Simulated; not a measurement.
Base system: Mg₃Sb₂ (space group P-3m1, No. 164; a = 4.596 Å, c = 7.272 Å). Axes: x lies along a and z along c of the hexagonal cell.

It is then changed as follows: uniaxial stress, 0.5 GPa tension along z; all other stress components relax to zero.

Levels (PAW): PBE (420 eV, scalar-relativistic without spin-orbit coupling); r2SCAN (500 eV, no spin-orbit coupling); HSE06 (420 eV, spin-orbit coupling left out); PBE+SOC (420 eV, with spin-orbit coupling).

One geometry, relaxed with PBE, under each level:

The valence-band top lists the three highest levels at Γ (Kramers pairs under SOC), from the VBM.

```tsv
level	band gap	lowest conduction level above the VBM at special points	valence-band top at Γ	pressure
PBE	0.19 eV	K 0.31 eV; M 0.47 eV; L 0.48 eV; Γ 1.04 eV	0.00, -0.32, -0.32 eV	-0.17 GPa
r2SCAN	0.63 eV	K 0.63 eV; M 0.86 eV; L 0.91 eV; Γ 1.72 eV	–	-1.05 GPa
HSE06	0.64 eV	K 0.71 eV; M 0.90 eV; L 0.93 eV; Γ 1.67 eV	–	–
PBE+SOC	0.07 eV	K 0.18 eV; M 0.34 eV; L 0.35 eV; Γ 0.92 eV	0.00, -0.25, -0.82 eV	-0.16 GPa
```

Single points use the geometry relaxed with PBE. Their cutoffs differ, which shifts pressures a little. HSE06 gaps are upper bounds (no full band path). Differences between runs with and without spin-orbit coupling are approximate. With Sb present, leaving out spin-orbit coupling can change the band edges. Load acts through the strain it causes; cell and atoms are relaxed under it. Stability under load was not tested beyond the relaxation. A zero or small gap of Mg3Sb2 can be the functional's error rather than a property of the material.
